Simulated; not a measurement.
Starting structure for the (320) surface of fcc Ca in its 1x1 cell, outermost plane spacing 0.77 Å in the ideal cut.

```xyz
14
Lattice="5.5300 0.0000 0.0000 -2.7650 9.9693 0.0000 0.0000 0.0000 26.0000" Properties=species:S:1:pos:R:3 pbc="T T T"
Ca     0.0000     3.8344     8.0153
Ca     0.0000     7.6687     8.7822
Ca     2.7650     1.5337     9.5491
Ca     2.7650     5.3681    10.3159
Ca     2.7650     9.2025    11.0828
Ca     0.0000     3.0675    11.8497
Ca     0.0000     6.9019    12.6166
Ca     2.7650     0.7669    13.3834
Ca     2.7650     4.6012    14.1503
Ca     2.7650     8.4356    14.9172
Ca     0.0000     2.3006    15.6841
Ca     0.0000     6.1350    16.4509
Ca     2.7650     0.0000    17.2178
Ca     2.7650     3.8344    17.9847
```

These are PBE (plane waves to 420 eV, PAW) values and carry that method's errors.

Slab: 14 atoms, 10.0 Å thick at the start (thin: gaps and levels are the slab's own); k 7x4x1, smearing 0.1 eV, dipole-corrected; all atoms relaxed; held to the part of the start's symmetry that mesh and held atoms allow; no spin, no spin-orbit, no U.

### Question
Which atoms move most when this structure relaxes, how far, and what energy is gained?

### Answer
the energy falls by 0.047 eV. Moves over a fifth of the largest (Å, atoms counted from 1):

| atom | Δx | Δy | Δz |
|---|---|---|---|
| Ca1 | 0.00 | -0.13 | 0.17 |
| Ca14 | 0.00 | 0.13 | -0.17 |
| Ca3 | 0.00 | -0.05 | 0.17 |
| Ca12 | 0.00 | 0.05 | -0.17 |
| Ca7 | 0.00 | 0.03 | -0.10 |
| Ca8 | 0.00 | -0.03 | 0.10 |
| Ca2 | 0.00 | -0.07 | -0.01 |
| Ca13 | 0.00 | 0.07 | 0.01 |
| Ca4 | 0.00 | -0.05 | -0.02 |
| Ca6 | 0.00 | -0.01 | 0.05 |
| Ca9 | 0.00 | 0.01 | -0.05 |
| Ca11 | 0.00 | 0.05 | 0.02 |

Path of the relaxation:

```json
[
 {"step": "1", "E − E_final (eV)": "0.047", "largest force component (eV/Å)": "0.134"},
 {"step": "2", "E − E_final (eV)": "0.022", "largest force component (eV/Å)": "0.089"},
 {"step": "3", "E − E_final (eV)": "0.001", "largest force component (eV/Å)": "0.019"},
 {"step": "4", "E − E_final (eV)": "0.001", "largest force component (eV/Å)": "0.019"},
 {"step": "5", "E − E_final (eV)": "0.000", "largest force component (eV/Å)": "0.005"}
]
```
